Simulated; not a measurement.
A self-consistent single point of the (001) slab of N2 (cut from a parent of space group no. 205; 8 atoms in the cell) with the unnamed code.

Method: revPBE, PAW files made with PBE (plane waves; the unnamed code).

```
CELL_PARAMETERS angstrom
      5.56052     0.00000     0.00000
      0.00000     5.56052     0.00000
      0.00000     0.00000    19.41860
ATOMIC_POSITIONS crystal
  N  0.06937 0.05822 0.59356
  N  0.93581 0.94443 0.55206
  N  0.44972 0.93745 0.44337
  N  0.55624 0.05510 0.41354
  N  0.55719 0.43633 0.55521
  N  0.43701 0.55366 0.59044
  N  0.93366 0.56311 0.40926
  N  0.06099 0.45171 0.44257
```

Reference input (self-consistent single point, DFT, revPBE, plane waves, PAW files made with PBE): basis.ecutwfc = 420 eV; kpoints.mp_grid.grid = 5 5 1; hamiltonian.xc = revpbe; hamiltonian.pseudopotentials = {kind: paw} (an earlier, softer set of the program's PAW files); scf.occupations.method = gaussian; scf.occupations.width = 0.1 eV. This run's input differs from it in these lines:

Unnamed-code input:
```diff
@@ -15,3 +15,3 @@
 basis:
-  ecutwfc: 420.0 eV
+  ecutwfc: 295.0 eV
 kpoints:
```

Log, with long lists cut:

```
SCF iter   1: F=—  HF=-3081.029227 eV  |F-HF|=—  |Δ(HF+E_count)|=         —  Δρ=4.58e-2  dr2=6.22e0  ethr=3.10e-3  ⟨swp⟩=4.8  Hψ=1572  notcnv=0
all-band conjugate gradients solve this SCF's bands
preconditioner: auto → Resta (q_TF=auto, 1.737 Å⁻¹)
SCF iter   2: F=—  HF=-3079.130857 eV  |F-HF|=—  |Δ(HF+E_count)|=    1.90e0  Δρ=1.99e-2  dr2=8.33e-1  ethr=3.10e-3  ⟨swp⟩=2.2  Hψ=813  notcnv=0  defer=26
   [... lines left out ...]
SCF iter   7: F=—  HF=-3078.884261 eV  |F-HF|=—  |Δ(HF+E_count)|=   3.57e-5  Δρ=6.80e-5  dr2=2.76e-5  ethr=8.80e-7  ⟨swp⟩=1.2  Hψ=395  notcnv=0  defer=26
SCF iter   8: F=—  HF=-3078.884489 eV  |F-HF|=—  |Δ(HF+E_count)|=   2.28e-4  Δρ=2.76e-5  dr2=4.43e-6  ethr=6.90e-8  ⟨swp⟩=2.0  Hψ=580  notcnv=0  defer=26
SCF iter   9: F=—  HF=-3078.884488 eV  |F-HF|=—  |Δ(HF+E_count)|=   5.96e-7  Δρ=5.30e-6  dr2=1.52e-7  ethr=1.11e-8  ⟨swp⟩=2.2  Hψ=524  notcnv=0  defer=26
SCF iter  10: F=-3078.884488 eV  HF=-3078.884488 eV  |F-HF|=6.08e-8  |Δ(HF+E_count)|=   8.01e-8  Δρ=3.77e-6  dr2=8.82e-8  ethr=2.50e-10  ⟨swp⟩=10.2  Hψ=1469  notcnv=0
SCF 1 converged in 10 iterations: F = -3078.884488 eV  dr2 = 8.82e-8
Free energy (F): -3078.884488 eV
Internal energy: -3078.884488 eV  (E = F + TS)
E sigma→0 (E₀):  -3078.884488 eV
Fermi energy:    -5.432972 eV
--- Forces (eV/Å), atoms counted from 1 ---
  atom   1  N     -7.47349079    -6.36474243    -8.00747967
  atom   2  N      7.46537113     6.35857739     8.14944595
  atom   3  N     -4.44984711    -4.89936177     4.29098237
  atom   4  N      4.42913389     4.91508313    -4.42851097
  atom   5  N     -3.67367049     3.59526919     3.80578648
  atom   6  N      3.68866407    -3.58512321    -3.67371791
  atom   7  N      2.99733271    -2.61971035     2.64513690
  atom   8  N     -2.98349426     2.59996311    -2.78157099
--- Stress (GPa, compression-positive) ---
       -1.683238       0.646192      -2.131248
        0.646192      -0.951750      -2.328084
       -2.131248      -2.328084      -2.009299
  P = ⅓ Tr σ = -1.5481 GPa (-15.481 kbar)
  The stress holds the Pulay correction. Without it, at fixed plane waves, as pw.x and ABINIT print it: P = -4.2806 GPa
```

The run converged in 10 iterations. Against the reference run the free energy rises by 219 meV/atom, the largest force goes from 12.987 to 12.75 eV/Å and the gap on the mesh hardly changes (6.225 to 6.223 eV).

The starting cell comes from a database of computed structures (which also holds hypothetical and non-ambient phases and stackings), without a prior relaxation at this level. The slab is cut from that crystal, and its faces are unrelaxed. Its atoms were displaced at random. Spin polarisation is off, which suits this slab of whole, closed-shell N2 molecules, as the cut breaks no N–N bond; a gap of a slab can lie between surface states. Forces in this geometry exceed 1 eV/Å. The cutoff lies below the one recommended for these files.
